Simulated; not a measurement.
Output of an unnamed-code run (abridged):

```
WARN dft: RAYON_NUM_THREADS=1 ignored (pool sized by the plan → 1); use --threads N
basis.fft_grid_basis auto: the FFT boxes are laid along the combinations [[1, 0, -1], [0, 1, -1], [0, 0, 1]] of the cell's own vectors, 4.402, 4.402 and 10.526 …
Pseudopotentials: kind: paw
Pseudopotential: Bi, paw, valence charge 15
Pseudopotential: Te, paw, valence charge 16
Crystal: 5 atoms, lattice volume = 171.401 Å³
Basis set: ecut = 420 eV, 3359 PW (Γ), FFT grids on a1−a3, a2−a3, a3, exchange–correlation on 60×60×144 points (8 copies of the dense FFT grid, shifted against one another)
Bands: 47, of which v1, the nominal top of the filled ones, is band 39 counted from 1 (38 counted from 0)
Symmetry: 6 space group operations
Space group: R3m (ITA 160), of the structure as read, at distance tolerance 5.6e-5 Å
k-points: 6 of 27 (time reversal used)
Initial density: superposition of atomic densities (neutral atoms: chi_scale 0, normalization atom), corrected by the library's trained network
Initial wavefunctions: pseudopotential atomic-orbital guess
Eigensolver: davidson
Functional: x = pbe(κ = 0.804, μ = 0.2195149727645171), c = pbe(β = 0.06672455060314922)
SCF iter   1: F=—  HF=-45734.083814 eV  |F-HF|=—  |Δ(HF+E_count)|=         —  Δρ=1.14e-3  dr2=4.61e-3  ethr=1.77e-3  ⟨swp⟩=9.3  Hψ=1238  notcnv=0
all-band conjugate gradients solve this SCF's bands
preconditioner: auto → Resta (q_TF=auto, 2.393 Å⁻¹)
SCF iter   2: F=—  HF=-45734.080172 eV  |F-HF|=—  |Δ(HF+E_count)|=   3.64e-3  Δρ=6.06e-4  dr2=7.58e-4  ethr=5.91e-6  ⟨swp⟩=3.0  Hψ=629  notcnv=0  defer=10
SCF iter   3: F=—  HF=-45734.080271 eV  |F-HF|=—  |Δ(HF+E_count)|=   9.99e-5  Δρ=2.62e-4  dr2=2.13e-4  ethr=9.72e-7  ⟨swp⟩=2.3  Hψ=440  notcnv=0  defer=10
SCF iter   4: F=—  HF=-45734.080347 eV  |F-HF|=—  |Δ(HF+E_count)|=   7.55e-5  Δρ=1.01e-4  dr2=3.97e-5  ethr=2.73e-7  ⟨swp⟩=2.0  Hψ=376  notcnv=0  defer=10
SCF iter   5: F=—  HF=-45734.080376 eV  |F-HF|=—  |Δ(HF+E_count)|=   2.85e-5  Δρ=4.14e-5  dr2=4.94e-6  ethr=5.09e-8  ⟨swp⟩=2.3  Hψ=411  notcnv=0  defer=10
SCF iter   6: F=—  HF=-45734.080378 eV  |F-HF|=—  |Δ(HF+E_count)|=   2.20e-6  Δρ=1.12e-5  dr2=4.13e-7  ethr=6.33e-9  ⟨swp⟩=2.0  Hψ=355  notcnv=0  defer=10
SCF iter   7: F=—  HF=-45734.080378 eV  |F-HF|=—  |Δ(HF+E_count)|=   2.97e-7  Δρ=3.97e-6  dr2=1.55e-7  ethr=1.28e-10  ⟨swp⟩=12.2  Hψ=1374  notcnv=0
SCF iter   8: F=-45734.080378 eV  HF=-45734.080378 eV  |F-HF|=3.65e-9  |Δ(HF+E_count)|=   1.23e-8  Δρ=1.95e-6  dr2=6.11e-9  ethr=1.28e-10  ⟨swp⟩=4.8  Hψ=910  notcnv=0
SCF 1 converged in 8 iterations: F = -45734.080378 eV  dr2 = 6.11e-9
SCF converged after 8 iterations
Free energy (F): -45734.080378 eV
Harris-Foulkes:  -45734.080378 eV  (|F-HF|=3.65e-9)
Internal energy: -45734.080378 eV  (E = F + TS)
E sigma→0 (E₀):  -45734.080378 eV
Fermi energy:    9.266458 eV
--- Per-component energies (eV) ---
  E_band       = -1003.402457
  E_kinetic    = 1143.959753
  E_local      = -6923.012708  (includes V_loc(G=0)·N_el)
  E_nonlocal   = 191.548405
  E_hartree    = 3448.512015
  E_xc         = -676.225235
  E_vxc        = -601.544535  (∫ρ·V_xc dr)
  E_paw        = -35312.448247  (= ΣΔE_a)
  E_vpaw       = -1711.379306  (= ΣTr[D̂ρ^β])
  E_aug_tail   = -0.001438  (compensation charges beyond the density's cutoff)
  E_ewald      = -7606.412921
  E_smearing   = -0.000000  (= −TS)
  E_closure    = -0.000000  (closes the sum)
  Σ components = -45734.080378   (vs F -45734.080378, Δ=0.00e0)
--- Forces (eV/Å), atoms counted from 1 ---
  atom   1  Bi    -0.29961545    -0.00000000    -0.03727449
  atom   2  Bi     0.09785776     0.00000000     0.01217426
  atom   3  Te     0.03856415    -0.00000000     0.00479768
  atom   4  Te     0.11100527     0.00000000     0.01380992
  atom   5  Te     0.05218651    -0.00000000     0.00649241
  max |Σ_I F_I| component: 1.75e-6 eV/Å
--- Stress (GPa, compression-positive) ---
        0.927314      -0.000000      -0.135490
       -0.000000       2.016392       0.000000
       -0.135490       0.000000       1.999536
  P = ⅓ Tr σ = 1.6477 GPa (16.477 kbar)
  The stress holds the Pulay correction. Without it, at fixed plane waves, as pw.x and ABINIT print it: P = 1.6202 GPa
--- Band table (eV; the first three rows and the last of 6) ---
  k-point 0: bands = ["-27.6338", "-27.6338", "-27.6277", "-27.6277", "-27.6248", "-27.5279", "-27.5272", "-27.5272", "-27.5200", "-27.5200", "-27.3409", "-27.3264", "-27.3264", "-27.2752", "-27.2752", "-14.0919", "-14.0919", "-14.0801", "-14.0772", [...]
  k-point 1: bands = ["-27.6337", "-27.6330", "-27.6278", "-27.6276", "-27.6244", "-27.5276", "-27.5274", "-27.5272", "-27.5200", "-27.5192", "-27.3405", "-27.3267", "-27.3265", "-27.2751", "-27.2744", "-14.0985", "-14.0850", "-14.0818", "-14.0754", [...]
  k-point 2: bands = ["-27.6337", "-27.6330", "-27.6278", "-27.6276", "-27.6244", "-27.5276", "-27.5274", "-27.5272", "-27.5200", "-27.5192", "-27.3405", "-27.3267", "-27.3265", "-27.2751", "-27.2744", "-14.0985", "-14.0850", "-14.0818", "-14.0754", [...]
  k-point 5: bands = ["-27.6337", "-27.6330", "-27.6278", "-27.6276", "-27.6244", "-27.5276", "-27.5274", "-27.5272", "-27.5200", "-27.5192", "-27.3405", "-27.3267", "-27.3265", "-27.2751", "-27.2744", "-14.0985", "-14.0850", "-14.0818", "-14.0754", [...]
```

The structure:

```xyz
5
Lattice="10.2929 -2.2010 0.0000 10.2929 2.2010 0.0000 9.8223 0.0000 3.7830" Properties=species:S:1:pos:R:3 pbc="T T T"
Bi    12.2128     0.0000     1.5194
Bi    18.2448     0.0000     2.2698
Te     0.0000     0.0000     0.0000
Te     6.3857     0.0000     0.7944
Te    24.0223     0.0000     2.9886
```

Task: Write an input that gives this output.

Result: Other spellings and defaults could give the same log, and not every line can be read from it. The input that was run (DFT, PBE, plane waves, default PAW files):

Unnamed-code input:
```yaml
crystal:
  lattice:
    - [10.29289000, -2.20095000, 0.00000000]
    - [10.29289000, 2.20095000, 0.00000000]
    - [9.82225600, 0.00000000, 3.78299400]
  atoms:
    - { symbol: Bi, position: [0.40163200, 0.40163200, 0.40163200] }
    - { symbol: Bi, position: [0.60000000, 0.60000000, 0.60000000] }
    - { symbol: Te, position: [0.00000000, 0.00000000, 0.00000000] }
    - { symbol: Te, position: [0.21000000, 0.21000000, 0.21000000] }
    - { symbol: Te, position: [0.79000000, 0.79000000, 0.79000000] }
basis:
  ecutwfc: 420.0
kpoints:
  mp_grid:
    grid: [3, 3, 3]
hamiltonian:
  xc: pbe
  pseudopotentials:
    kind: paw
scf:
  occupations:
    method: fermi_dirac
    width: 0.01
output:
  forces: true
  eigenvalues: true
  stress: true
```

The starting cell has typed, rounded lattice constants, without a prior relaxation at this level. Its lattice was rescaled by up to half a per cent. One atom was moved a little off its site on purpose. Spin-orbit coupling is off. The unnamed code's pressure includes its estimate of the finite-basis (Pulay) stress.

The unnamed code is a quantum-chemistry and plane-wave program.
